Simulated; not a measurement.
**A 2x2 cell of the 1x1 (100) surface of rock-salt TiN (cut with top plane N + Ti), relaxed from a rattled start**

Host crystal: rock-salt TiN, a metal or without a clear band gap (PBE).

All values below come from PBE (plane waves to 420 eV, PAW).

Set-up: 32 atoms, 6.5 Å thick at the start (thin: gaps and levels are the slab's own); mesh 5x5x1; 0.1 eV smearing; dipole correction on; 16 atoms held, the rest relaxed; no spin, no spin-orbit, no U.

| Quantity | Result |
|---|---|
| work function of the top face | 2.82 eV |
| energy released from the rattled start (set by the size of the random displacements, not a property of the surface) | 0.51 eV |
| energy gained against the symmetric clean supercell | 0.000 eV |
| cost | very roughly 7 core-minutes |
